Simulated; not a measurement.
## Worked sum: reaction energy

This concerns the reaction energy. Reaction: 2 NbO2 (I4₁/a) + 1/2 O2 (gas) → Nb2O5 (C2/c). The sign is products less reactants.

Nb2O5 (C2/c), 14 atoms in the cell; this is a cell whose start was taken from, or built on, an entry of a structure database, and that this text hasn't matched to a measured one; spin state with PBE: run without spin. Conventional cell: a = 12.8775 Å, b = 4.9455 Å, c = 5.6438 Å, α = γ = 90.00°, β = 103.72°.

NbO2 (I4₁/a), 24 atoms in the cell; this is a cell whose start was taken from, or built on, an entry of a structure database, and that this text hasn't matched to a measured one; spin state with PBE: run without spin. Conventional cell: a = b = 9.722 Å, c = 6.042 Å, α = β = γ = 90.00°.

Setting: static, neutral cells (PAW) whose structures rest at the PBE level. The program runs with its default PAW set. Other levels take these structures. The lattices are those relaxed with PBE, so at other levels the solids can be strained, which adds to the spread. Larger cells are relaxed from a start prepared with the learned potential CHGNet, on a coarser mesh till forces fall under 0.03 eV/Å, which some starts already meet. A dispersion term (D3(BJ), or D4 for r2SCAN) was computed beside these levels and is taken off wherever the name lacks it. The PAW files were made for PBE and serve at the other functionals too. Space groups of crystals are read within 0.01 Å. The d electrons get no Hubbard U.

Total energies of the cells in eV, at zero smearing width. They compare only within one column; the weights balance every element.

| cell | atoms | weight | PBE | RPBE |
|---|---|---|---|---|
| Nb2O5 (C2/c) | 14 | +2 | -23895.87426 | -23940.95810 |
| NbO2 (I4₁/a) | 24 | −1 | -45518.69472 | -45601.20747 |
| O2 (gas) | 2 | −2 | -1129.93688 | -1133.88935 |

PBE: 2 × (-23895.87426) − (-45518.69472) − 2 × (-1129.93688) = -13.180 eV; dividing by 4 gives -3.30 eV.

RPBE: 2 × (-23940.95810) − (-45601.20747) − 2 × (-1133.88935) = -12.930 eV; dividing by 4 gives -3.23 eV.

What follows from the PBE value: Per mole of the reaction as written, -3.295 eV × 96.485 = -317.9 kJ.
